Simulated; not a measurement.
Defect migration in monoclinic ZrO2 strained by -1.5 % along x and y, z held: interstitial H, charge state +1. Computed with PBE, PAW (plane waves to 420 eV).

Settings: 96 host sites, the strained lattice (strain from the relaxed PBE one, atoms relaxed), the Γ point alone, smearing 0.01 eV, spin-restricted, no image-charge correction. Energies are static. The charge state is imposed; whether it is stable for some Fermi level was not computed. Sites that were not tried may lie lower. The start lies 0.032 eV above the lowest site run (PBE).

Barriers: single points on a 2×2×2 k-point mesh shifted by half a step at the bands' geometries.

The step: one H atom jumps by itself. Atoms about the jump, Cartesian Å from the middle of the jump, before and after:

| atom | x0 | y0 | z0 | x1 | y1 | z1 |
|---|---|---|---|---|---|---|
| H1 | 0.28 | 0.78 | 0.55 | -0.28 | -0.78 | -0.55 |
| O2 | 0.46 | -1.65 | -0.79 | 0.32 | -1.52 | -0.75 |
| O3 | -0.32 | 1.52 | 0.75 | -0.46 | 1.65 | 0.79 |
| O4 | -0.01 | 0.92 | -1.86 | -0.01 | 0.87 | -1.83 |
| O5 | 0.01 | -0.87 | 1.83 | 0.01 | -0.92 | 1.86 |
| Zr6 | 1.70 | -0.24 | -1.58 | 1.79 | -0.15 | -1.61 |
| Zr7 | -1.79 | 0.15 | 1.61 | -1.70 | 0.24 | 1.58 |
| O8 | -2.32 | -1.28 | 0.14 | -2.29 | -1.26 | 0.12 |
| O9 | 2.29 | 1.26 | -0.12 | 2.32 | 1.28 | -0.14 |
| Zr10 | -1.23 | 2.38 | -1.17 | -1.23 | 2.35 | -1.10 |
| Zr11 | 1.23 | -2.35 | 1.10 | 1.23 | -2.38 | 1.17 |
| O12 | -2.74 | 1.26 | -0.08 | -2.81 | 1.25 | -0.10 |
| O13 | 2.81 | -1.25 | 0.10 | 2.74 | -1.26 | 0.08 |

**Question.** Predict the transition state.

**Answer.** 
```csv
atom,x,y,z
H1,0.00,0.00,-0.01
O2,0.24,-1.14,-0.50
O3,-0.24,1.15,0.50
O4,0.12,1.09,-2.07
O5,-0.12,-1.09,2.06
Zr6,1.75,-0.17,-1.61
Zr7,-1.75,0.17,1.60
O8,-2.38,-1.27,0.16
O9,2.38,1.28,-0.17
Zr10,-1.22,2.33,-1.18
Zr11,1.22,-2.32,1.17
O12,-2.75,1.28,-0.10
O13,2.75,-1.27,0.10
```
It lies 0.74 eV above the start and 0.74 eV above the end. The saddle point's order was not checked, and it lies on a symmetry element of the cell, where a band can be held.
